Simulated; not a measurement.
An input (PBEsol (plane waves to 420 eV, PAW, no spin-orbit coupling), earlier PAW set):

Input:
```yaml
crystal:
  lattice:
    - [0, 3.2127588953, 3.2127588953]
    - [3.2127588953, 0, 3.2127588953]
    - [3.2127588953, 3.2127588953, 0]
  atoms:
    - { symbol: Mg, position: [0, 0, 0] }
    - { symbol: Te, position: [0.25, 0.25, 0.25] }
basis: { ecutwfc: 420, ecutrho_ratio: 4, xc_grid: 2, fft_grid_basis: typed }
kpoints: { mp_grid: { grid: [9, 9, 9] } }
hamiltonian:
  xc: pbesol
  dispersion: none
  pseudopotentials: { paw: { folder: ./paw }, kind: paw }
scf: { occupations: { method: fermi_dirac, width: 0.05 }, convergence: { dr2_threshold: 0.0000000002 } }
relax: { f_tol: 0.005, max_steps: 50 }
output: { forces: true, stress: true }
checkpoint: { write: state.ck, write_every: 1000 }
```

Problem. Which symmetry and how many k-points will the program report, and about how many plane waves at Γ?

Solution. Space group F-43m (ITA 216) with 24 operations, k-points 35 of 729, and 1291 plane waves at Γ.

Problem. And the final pressure?

Solution. 0.22 GPa (compression positive).

The cells carry an imposed strain or load. No phonon test of stability was made. The cell was made from MgTe in the zinc blende structure (space group F-43m, No. 216) by this change: isotropic strain −0.20 %.
